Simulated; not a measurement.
The slab is Si(111) 1x1 surface, 6 top atoms, 3 bilayers, bottom bilayer H-capped and fixed, every top atom capped by H; cell 11.5 x 6.6 Å; two neighbouring H replaced by SH; about 7 Å thick over the host's atoms, 18 atoms held. The numbers are results of PBE-D3(BJ) (plane waves to 420 eV, PAW), not measurements. k mesh 1 x 2 x 1. The slab states were run without spin polarisation. Results hold for this slab, coverage and mesh. No zero-point or entropy terms are included. Each state was relaxed from one prepared geometry.

End state of this step: TMA, bound to one S-H group, takes the H of a neighbouring group, which it binds too. Atoms near the product:

| atom | x (Å) | y (Å) | z (Å) |
|---|---|---|---|
| H(14) | 0.012 | 6.693 | 11.031 |
| H(29) | 3.853 | 6.764 | 10.944 |
| S(48) | 1.859 | 9.955 | 11.714 |
| H(49) | 0.777 | 5.725 | 13.335 |
| Al(a0) | 3.779 | 3.835 | 12.880 |
| C(a1) | 0.692 | 6.638 | 13.936 |
| H(a2) | 1.010 | 7.500 | 13.340 |
| H(a3) | -0.350 | 6.774 | 14.247 |
| H(a4) | 1.329 | 6.554 | 14.825 |
| C(a5) | 3.808 | 2.648 | 14.443 |
| H(a6) | 2.959 | 2.905 | 15.097 |
| H(a7) | 3.724 | 1.581 | 14.206 |
| H(a8) | 4.726 | 2.797 | 15.031 |
| C(a9) | 4.329 | 5.707 | 13.159 |
| H(a10) | 4.632 | 5.806 | 14.213 |
| H(a11) | 5.188 | 6.014 | 12.545 |
| H(a12) | 3.512 | 6.417 | 12.981 |

**Question.** What energy does it take to move CH4 into the gas, one a cell, with the surface relaxed behind it, and what are its closest contacts before it leaves?

**Answer.** 0.18 eV. Its closest contacts to the rest of the cell: H(49)...H(14) 2.61 Å, H(a2)...H(14) 2.64 Å, H(a2)...H(a12) 2.75 Å.

Here TMA is trimethylaluminium monomer, Al(CH3)3.
